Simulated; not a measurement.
**SnO, response to strain and stress**

The reference is SnO in the litharge type structure (space group P4/nmm, No. 129).

```yaml
crystal:
  lattice:
    - [3.83710, 0.00000, 0.00000]
    - [0.00000, 3.83710, 0.00000]
    - [0.00000, 0.00000, 4.75861]
  atoms:
    - { symbol: Sn, position: [0.50000, 0.00000, 0.24344] }
    - { symbol: Sn, position: [0.00000, 0.50000, 0.75656] }
    - { symbol: O, position: [0.00000, 0.00000, 0.00000] }
    - { symbol: O, position: [0.50000, 0.50000, 0.00000] }
```

Cartesian axes are those of the cell as printed.

Atoms relax in every strained cell; under biaxial strain the out-of-plane vector relaxes, under stress the whole cell.

Level of theory: PBE-D3(BJ)/PAW, without spin-orbit coupling.

```csv
variant,pressure,volume per atom
base,0.0 GPa,17.52 Å³
"biaxial strain −0.73 %, plane normal [001]",0.8 GPa,17.35 Å³
"biaxial strain −0.38 %, plane normal [001]",0.4 GPa,17.43 Å³
"biaxial strain +1.21 %, plane normal [001]",?,17.79 Å³
"biaxial strain +1.80 %, plane normal [001]",-1.9 GPa,17.92 Å³
isotropic strain +1.97 %,-2.6 GPa,18.57 Å³
isotropic strain +5.69 %,?,20.68 Å³
uniaxial strain ε_yy = +4.26 %,?,18.26 Å³
3 GPa uniaxial compression along x,–,17.42 Å³
5 GPa uniaxial tension along x,–,18.09 Å³
```

Task: Some entries are withheld; estimate them.

Result: 
- biaxial strain +1.21 %, plane normal [001], pressure: -1.3 GPa
- isotropic strain +5.69 %, pressure: -5.7 GPa
- uniaxial strain ε_yy = +4.26 %, pressure: -2.4 GPa

The k-mesh is 12×12×10, Γ-centred. At this level the unstrained cell is a semimetal whose bands barely overlap, while the cell at ε_yy = +4.26 % has a gap. Only the symmetry that the load breaks is released, and stability is untested. The cell may lie outside the range where this phase exists.
